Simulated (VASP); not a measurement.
**Sn: energy against strain**

Sn (diamond, Fd-3m, 33.957 Å³/atom and stress up to 0.08 GPa in the relaxed cell, cube axes along x, y and z) under a strain ε along a cube axis (axis z), the other axes held. LDA in VASP (plane waves, PAW), 480 eV, 8×8×8 Γ-centred mesh, Methfessel-Paxton smearing 0.10 eV; ions are relaxed, or left where forces stay under 0.02 eV/Å, within the symmetry of each cell.

Here s stands for strain and y for E less E0.

| strain (%) | E less E0 (meV/atom) |
|---|---|
| -3.00 | ? |
| -1.50 | 1.58 |
| -1.00 | 0.66 |
| -0.50 | 0.14 |
| 0.00 | 0.00 |
| 0.50 | 0.23 |
| 1.00 | 0.82 |
| 1.50 | 1.75 |

Using a parabola, estimate the missing y at s = -3.00 from the other rows, showing the fit.

Least squares gives y = 0.000 + 0.0657·s + 0.7400·s². Residuals (row less fit): 0.014, -0.014, -0.012, 0.000, 0.012, 0.014, -0.014; standard error 0.016 (degrees of freedom: 4). Twice the quadratic coefficient over the volume, 2 × 0.7400 meV × 10⁴ × 0.1602 / 33.957 Å³, is the elastic constant C11 = 69.8 ± 0.7 GPa (± standard error of the fit, which holds the terms cut off). At the withheld row, y = 0.000 + 0.0657 × (-3.0) + 0.7400 × (-3.0)² = 6.463 meV/atom. The calculation gives 6.57 meV/atom, 0.107 meV/atom above the prediction (1.6 % of the range of y in the table). The row lies outside the fitted rows, so this is an extrapolation. From the scatter of the fitted rows alone, a prediction at this place has a standard error of 0.063 meV/atom, so the miss is 1.7 times that.

A polynomial of degree 3 through the 12 other runs of the series gives 6.66 there, so a cubic term doesn't account for the miss. The k-mesh and smearing weren't varied, and in a crystal without a gap they can cause a miss this small, so it shouldn't be read as a property of tin. This level leaves no gap over 0.05 eV at strain -3.00, -1.50, -1.00, -0.50, 0.00, 0.50, 1.00, 1.50 %. Sn is here grey tin, stable below 13 °C. Rows are the converged runs of the series near zero and its far end; series whose fitted rows scatter by over a few per cent of the range, as at a crossing or softening among them, aren't shown in this form, nor equations of state whose B0' disagrees with the runs' pressures. Most that stay on the fit to the last digits aren't either.
